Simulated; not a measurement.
Structures of equal composition on the (000-1) surface of 4H silicon carbide (C plane on top): (√3x√3)R30° Pb adatom at H3; (√3x√3)R30° Pb adatom at T4. The slabs share one bottom face, and each structure is named by its start. These are constructed structures in small cells; real faces may alloy, dewet or reconstruct in larger ones, and not all known structures of the face are among them. Slabs of about 11 Å with all that they carry, Fermi-Dirac smearing of 0.025 eV. Bottom of the slabs: H caps. Relaxed from the named starts with such symmetry as they have, on meshes of like density; energies extrapolated to zero smearing; no spin-orbit coupling, no U. Spin-polarised runs, if any, are marked in brackets, and their order is one that fits the cell; the others ran without spin. Where a second, spin-polarised start was run, the lower counts.

Host crystal: 4H silicon carbide, with a band gap (PBE, scalar-relativistic without spin-orbit coupling).

All values below come from PBE (plane waves to 420 eV, PAW).

Task: Put the candidates in order of energy per 1x1 cell, lowest first, for PBE.

Result: (√3x√3)R30° Pb adatom at H3 (0.000 eV [spin, 0.8 μB a cell], no gap over 0.04 eV on the mesh), (√3x√3)R30° Pb adatom at T4 (0.034 eV [spin start, no net moment], no gap over 0.04 eV on the mesh)
